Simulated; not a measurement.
Effect of Se → Ru on Se

Take Se (space group P3_121, No. 152; a = 4.5057 Å, c = 4.9913 Å; made of chains) as the base.

Now apply this change: full substitution Se → Ru; the structure is relaxed again.

Computed with r2SCAN, PAW, 500 eV (no spin-orbit coupling). k-mesh 19×19×19 (Γ-centred); smearing 0.05 eV (Fermi–Dirac), for the changed cell.

| quantity | base | changed | shift |
|---|---|---|---|
| volume per atom | 29.25 Å³ | 15.46 Å³ | -13.796 Å³ |
| density | 4.48 g/cm³ | 10.86 g/cm³ | +6.38 g/cm³ |
| space group | P3_121 (No. 152) | Pm-3m (No. 221) | – |
| shortest interatomic distance | 237.5 pm | 249.1 pm | +11.6 pm |
| band gap | 1.33 eV | zero | – |

Final structure:

```yaml
crystal:
  lattice:
    - [2.49094, 0.00000, 0.00000]
    - [0.00000, 2.49094, 0.00000]
    - [0.00000, 0.00000, 2.49094]
  atoms:
    - { symbol: Ru, position: [0.50000, 0.50000, 0.50000] }
```

No phonon test of stability was made. As relaxed here, Ru is a hypothetical simple cubic phase, not in the database extracts checked; real Ru is hexagonal close-packed. The final runs are not spin-polarised. No dispersion term is included, though the Se base is made of chains, so the spacings between them can come out too wide.
